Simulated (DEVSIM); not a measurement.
Structure: abrupt In0.49Ga0.51P n-p junction, at 300 K.

Layer 1 from the left is In0.49Ga0.51P, thickness (μm) 16.0, Nd (cm⁻³) 1.2e15, τn (s) 1.7e-9, τp (s) 1.7e-9. Layer 2 from the left is In0.49Ga0.51P, thickness (μm) 34.0, Na (cm⁻³) 8e15, τn (s) 1.7e-9, τp (s) 1.7e-9.

Left contact: ohmic. Right contact: ohmic. Voltage is applied to the left contact. Recombination: SRH at mid-gap, Auger. Mobility is constant in doping.

The device is made up for the run: typed textbook-type constants, with dimensions and the other settings drawn at random. Values at 300 K.

In0.49Ga0.51P: gap (eV) 1.89, affinity (eV) 4, permittivity 11.8, Nc (cm⁻³) 9e17, Nv (cm⁻³) 1.3e19, μn (cm²/Vs) 1500, μp (cm²/Vs) 80, Cn (cm⁶/s) 3e-30, Cp (cm⁶/s) 3e-30.

Model (solved in DEVSIM): 1D drift-diffusion, Boltzmann statistics, complete ionisation; no tunnelling, impact ionisation, image-force lowering or self-heating.

Question: What does the simulation give for the potential step across the device at zero bias, the dark forward voltage at 1 A/cm², the largest field in the device at zero bias?

Answer: potential step across the device at zero bias 1.528 V; dark forward voltage at 1 A/cm² 1.447 V; largest field in the device at zero bias 22000 V/cm.
